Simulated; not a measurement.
# ZrS2: response to strain

Base system: ZrS2 in the CdI2 type structure (space group P-3m1, No. 164; layered, stacked along the Cartesian z axis).

```
ZrS2
1.0
    3.63482     0.00000     0.00000
   -1.81741     3.14785     0.00000
    0.00000     0.00000     5.71966
Zr S
1 2
Direct
  0.00000   0.00000   0.00000
  0.33333   0.66667   0.25534
  0.66667   0.33333   0.74466
```

Cartesian axes are those of the cell as printed.

Strains are applied to the cell and any free atomic positions relax; under biaxial strain the out-of-plane vector relaxes too.

Levels (PAW): PBE-D3(BJ) (420 eV, spin-orbit coupling left out); PBEsol-D3(BJ) (420 eV, no SOC).

The base cell above is that of PBE-D3(BJ); each level relaxes its own structures.

```json
[
 {"case": "biaxial strain −0.84 %, plane normal [001], relaxed out of plane", "band gap, PBE-D3(BJ)": "0.61 eV", "band gap, PBEsol-D3(BJ)": "0.22 eV"},
 {"case": "biaxial strain +2.31 %, plane normal [001], relaxed out of plane", "band gap, PBE-D3(BJ)": "0.79 eV", "band gap, PBEsol-D3(BJ)": "0.47 eV"},
 {"case": "uniaxial strain ε_xx = −0.33 %", "band gap, PBE-D3(BJ)": "0.64 eV", "band gap, PBEsol-D3(BJ)": "0.27 eV"},
 {"case": "uniaxial strain ε_yy = −2.11 %", "band gap, PBE-D3(BJ)": "0.54 eV", "band gap, PBEsol-D3(BJ)": "0.15 eV"},
 {"case": "strain tensor (xx, yy, zz, yz, xz, xy) = (+1.59, +0.10, −0.96, −0.53, −0.08, −0.03) %", "band gap, PBE-D3(BJ)": "0.66 eV", "band gap, PBEsol-D3(BJ)": "0.30 eV"}
]
```

PBE-D3(BJ) lies above PBEsol-D3(BJ) in every row, by 0.32 eV to 0.39 eV. They put the cases in the same order.

No phonon test of stability was made. A zero or small gap of ZrS2 can be the functional's error rather than a property of the material.
